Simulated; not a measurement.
Start of a relaxation of (SrO)8/(BaO)6 rock salt (001) superlattice on BaO:

```
CELL_PARAMETERS angstrom
      3.94120     0.00000     0.00000
      0.00000     3.94120     0.00000
      0.00000     0.00000    36.24605
ATOMIC_POSITIONS crystal
  Sr 0.00000 0.00000 0.00000
  O  0.50000 0.50000 0.00000
  Sr 0.50000 0.50000 0.06733
  O  0.00000 0.00000 0.06733
  Sr 0.00000 0.00000 0.13467
  O  0.50000 0.50000 0.13467
  Sr 0.50000 0.50000 0.20200
  O  0.00000 0.00000 0.20200
  Sr 0.00000 0.00000 0.26934
  O  0.50000 0.50000 0.26934
  Sr 0.50000 0.50000 0.33667
  O  0.00000 0.00000 0.33667
  Sr 0.00000 0.00000 0.40401
  O  0.50000 0.50000 0.40401
  Sr 0.50000 0.50000 0.47134
  O  0.00000 0.00000 0.47134
  Ba 0.00000 0.00000 0.54345
  O  0.50000 0.50000 0.54345
  Ba 0.50000 0.50000 0.62034
  O  0.00000 0.00000 0.62034
  Ba 0.00000 0.00000 0.69723
  O  0.50000 0.50000 0.69723
  Ba 0.50000 0.50000 0.77411
  O  0.00000 0.00000 0.77411
  Ba 0.00000 0.00000 0.85100
  O  0.50000 0.50000 0.85100
  Ba 0.50000 0.50000 0.92789
  O  0.00000 0.00000 0.92789
```

The numbers are results of PBE (plane waves to 420 eV, PAW), not measurements. No spin–orbit coupling. Its k-point mesh 6×6×1, Fermi–Dirac width 0.01 eV.

Held fixed: cell quantities a, b, angles; free forces relaxed under 0.02 eV/Å.

Task: What does it relax into, and how much energy is released?

Result: The energy falls by 0.146 eV, and the end has space group P4/nmm, which the start had and the run cannot lower.

```
CELL_PARAMETERS angstrom
      3.94120     0.00000     0.00000
      0.00000     3.94120     0.00000
      0.00000     0.00000    36.76668
ATOMIC_POSITIONS crystal
  Sr 0.00000 0.00000 0.99707
  O  0.50000 0.50000 0.99761
  Sr 0.50000 0.50000 0.06532
  O  0.00000 0.00000 0.06510
  Sr 0.00000 0.00000 0.13343
  O  0.50000 0.50000 0.13351
  Sr 0.50000 0.50000 0.20160
  O  0.00000 0.00000 0.20156
  Sr 0.00000 0.00000 0.26974
  O  0.50000 0.50000 0.26978
  Sr 0.50000 0.50000 0.33791
  O  0.00000 0.00000 0.33783
  Sr 0.00000 0.00000 0.40602
  O  0.50000 0.50000 0.40625
  Sr 0.50000 0.50000 0.47428
  O  0.00000 0.00000 0.47373
  Ba 0.00000 0.00000 0.54591
  O  0.50000 0.50000 0.54435
  Ba 0.50000 0.50000 0.62208
  O  0.00000 0.00000 0.62293
  Ba 0.00000 0.00000 0.69768
  O  0.50000 0.50000 0.69709
  Ba 0.50000 0.50000 0.77366
  O  0.00000 0.00000 0.77425
  Ba 0.00000 0.00000 0.84926
  O  0.50000 0.50000 0.84842
  Ba 0.50000 0.50000 0.92543
  O  0.00000 0.00000 0.92700
```
